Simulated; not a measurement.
H on the 1x1 (0001) surface of epsilon TaN (cut with top plane 2 Ta), one in a 1x1 cell, started at the site 'over N at depth 1.4 Å'

Host crystal: epsilon TaN, a metal or without a clear band gap (PBE).

All values below come from PBE (plane waves to 420 eV, PAW).

Slab: 21 atoms, 8.7 Å thick at the start under the adsorbate (thin: gaps and levels are the slab's own); k 6x6x1, smearing 0.1 eV, dipole-corrected; 8 atoms held, the rest relaxed; symmetry of the start imposed; no spin, no spin-orbit, no U, no dispersion correction. At the end it is bonded to 2 Ta. In PBE it is, or lies within 0.03 eV of, the lowest of the starts that converged.

The adsorption energy against ½ H2(g) comes out as -1.44 eV and the work function of the top face comes out as 4.57 eV. The change of the work function comes out as 0.063 eV. The change of the step from the bottom to the top vacuum level, against the clean slab comes out as 0.066 eV. The energy released by relaxation is 0.18 eV and the height of the binding atom over the mean of the host atoms within 0.3 Å of the top one comes out as 2.304 bohr. The nearest host atoms of the binding atom comes out as Ta at 1.93 Å, Ta at 1.93 Å, N at 2.68 Å and the largest move of a host atom is 0.01 Å. The caution is the clean host was not checked against rearrangement in a larger or rattled cell and the cost is very roughly 8 core-minutes.

A negative adsorption energy means that the adsorbate is more stable on the surface than in its reference.
